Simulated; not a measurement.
The starting structures come from a database of crystals and need not be the phases stable at ambient conditions.

By PBEsol, the system below comes out a metal.

# Open channels of VN (P6_3/mmc, NiAs type, not sure to be the ambient phase, 4 atoms a cell, 8.7 Å³ an atom, -12 GPa at this level) against energy

The numbers are results of PBEsol (plane waves, PAW), not measurements.

Direction: normal of (001); mesh across the current 42×42; rigid bands, no spin-orbit coupling.

```tsv
E − E_F (eV)	G/A, both spins (10¹⁵ S/m²)
-1.4	?
-1.2	0.85
-1.0	?
-0.8	0.81
-0.6	0.84
-0.4	0.72
-0.2	0.59
0.0	0.62
0.2	0.62
0.4	0.81
0.6	1.0
0.8	1.1
1.0	1.2
1.2	?
1.4	1.5
```

Problem. Some entries are withheld; supply them.

Solution. 
- -1.4, G/A, both spins (10¹⁵ S/m²): 0.74
- -1.0, G/A, both spins (10¹⁵ S/m²): 0.90
- 1.2, G/A, both spins (10¹⁵ S/m²): 1.3
